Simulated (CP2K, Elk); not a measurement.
An Elk input for a self-consistent single point of CsPbBr₃ (P1, 5 atoms in the cell) (DFT, PBE, all-electron FP-LAPW, Elk's shipped species files, APW+lo basis with extra local orbitals):

```
tasks
  0

xctype
  20

tforce
  .true.

rgkmax
  8.0

gmaxvr
  18.0

lmaxapw
  10

lmaxo
  8

nxlo
  2

lorbcnd
  .true.

lradstp
  2

nrmtscf
  2.0

lmaxi
  4

stype
  3

swidth
  0.000367493

avec
   11.0926923516    0.0000000000    0.0000000000
    0.0000000000   11.0926923516    0.0000000000
    0.0000000000    0.0000000000   11.0926923516

atoms
  3   : nspecies
  'Cs.in'   : spfname
  1   : natoms; atposl, bfcmt below
  0.0057830000  -0.0065860000  -0.0113810000    0.0 0.0 0.0
  'Pb.in'   : spfname
  1   : natoms; atposl, bfcmt below
  0.4990270000  0.4941760000  0.4995670000    0.0 0.0 0.0
  'Br.in'   : spfname
  3   : natoms; atposl, bfcmt below
  0.4936900000  -0.0023510000  0.5017520000    0.0 0.0 0.0
  -0.0035760000  0.5046190000  0.4983180000    0.0 0.0 0.0
  0.5050760000  0.5101410000  0.0117440000    0.0 0.0 0.0

ngridk
  3 3 3
```

Q: Give the CP2K input for the same structure, mesh, smearing and functional.

A: One input that does it (others would too):

```
&GLOBAL
  PROJECT calc
  RUN_TYPE ENERGY_FORCE
  PRINT_LEVEL LOW
&END GLOBAL
&FORCE_EVAL
  METHOD Quickstep
  STRESS_TENSOR ANALYTICAL
  &DFT
    BASIS_SET_FILE_NAME BASIS_MOLOPT
    POTENTIAL_FILE_NAME GTH_POTENTIALS
    &QS
      METHOD GPW
      EPS_DEFAULT 1E-10
    &END QS
    &MGRID
      CUTOFF 500
      REL_CUTOFF 50
      NGRIDS 5
    &END MGRID
    &SCF
      SCF_GUESS ATOMIC
      EPS_SCF 1E-7
      MAX_SCF 100
      ADDED_MOS 7
      &DIAGONALIZATION
        ALGORITHM STANDARD
      &END DIAGONALIZATION
      &MIXING
        METHOD BROYDEN_MIXING
        ALPHA 0.4
        NBUFFER 12
        BETA 1.5
      &END MIXING
      &SMEAR ON
        METHOD FERMI_DIRAC
        ELECTRONIC_TEMPERATURE [K] 116.05
      &END SMEAR
    &END SCF
    &KPOINTS
      SCHEME MONKHORST-PACK 3 3 3
    &END KPOINTS
    &XC
      &XC_FUNCTIONAL PBE
      &END XC_FUNCTIONAL
    &END XC
    &PRINT
      &MO
        EIGENVALUES T
        OCCUPATION_NUMBERS T
        NDIGITS 8
        FILENAME mo
        &EACH
          QS_SCF 0
        &END EACH
        ADD_LAST NUMERIC
      &END MO
      &MULLIKEN OFF
      &END MULLIKEN
    &END PRINT
  &END DFT
  &SUBSYS
    &CELL
      A 5.87000000 0.00000000 0.00000000
      B 0.00000000 5.87000000 0.00000000
      C 0.00000000 0.00000000 5.87000000
      PERIODIC XYZ
    &END CELL
    &COORD
      SCALED
      Cs       0.00578300    -0.00658600    -0.01138100
      Pb       0.49902700     0.49417600     0.49956700
      Br       0.49369000    -0.00235100     0.50175200
      Br      -0.00357600     0.50461900     0.49831800
      Br       0.50507600     0.51014100     0.01174400
    &END COORD
    &KIND Cs
      BASIS_SET DZVP-MOLOPT-SR-GTH-q9
      POTENTIAL GTH-PBE-q9
    &END KIND
    &KIND Pb
      BASIS_SET DZVP-MOLOPT-SR-GTH-q4
      POTENTIAL GTH-PBE-q4
    &END KIND
    &KIND Br
      BASIS_SET DZVP-MOLOPT-SR-GTH-q7
      POTENTIAL GTH-PBE-q7
    &END KIND
  &END SUBSYS
  &PRINT
    &FORCES ON
    &END FORCES
    &STRESS_TENSOR ON
    &END STRESS_TENSOR
  &END PRINT
&END FORCE_EVAL
```

Basis, cutoffs, solver keys and any potentials are the target program's own. This input uses DFT PBE, GPW, DZVP-MOLOPT-SR-GTH basis, GTH-PBE potentials (GTH_POTENTIALS).

The starting cell has typed, rounded lattice constants, without a prior relaxation at this level. For this run, on top of that: atoms moved at random.
